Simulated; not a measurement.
# Si on the 1x1 (100) surface of monoclinic ZrO2 (cut with top plane 2 O), one in a 1x1 cell, started at the site 'over Zr at depth 1.1 Å'

Host crystal: monoclinic ZrO2, with a band gap (PBE, scalar-relativistic without spin-orbit coupling).

All values below come from PBE (plane waves to 420 eV, PAW).

Set-up: 25 atoms, 9.4 Å thick at the start under the adsorbate (thin: gaps and levels are the slab's own); mesh 4x4x1; 0.01 eV smearing; dipole correction on; 12 atoms held, the rest relaxed; no symmetry held; spin-polarised, no spin-orbit, no U, no dispersion correction. The starting moment vanished. At the end it is bonded to 2 O + Zr. In PBE it is, or lies within 0.03 eV of, the lowest of the starts that converged.

```json
{
 "adsorption_energy_against_an_atom_of_silicon": "1.39 eV",
 "gap_of_the_slab_on_its_k_mesh": "0.12 eV",
 "highest_filled_level_below_the_top_vacuum_level": "4.51 eV",
 "change_of_the_step_from_the_bottom_to_the_top_vacuum_level_against_the_clean_slab": "0.54 eV",
 "energy_released_by_relaxation": "2.07 eV",
 "height of the binding atom over the mean of the host atoms within 0.3 Å of the top one": "1.179 Å",
 "magnetic_moment_of_the_cell": "0.00 μB",
 "nearest_host_atoms_of_the_binding_atom": "O at 1.79 Å, O at 1.80 Å, Zr at 2.62 Å",
 "largest_move_of_a_host_atom": "0.60 Å",
 "caution": "the clean host was not checked against rearrangement in a larger or rattled cell",
 "note": "in the relaxation the adsorbate left its starting site by 0.7 Å",
 "cost": "very roughly 40 core-minutes"
}
```

A negative adsorption energy means that the adsorbate is more stable on the surface than in its reference.
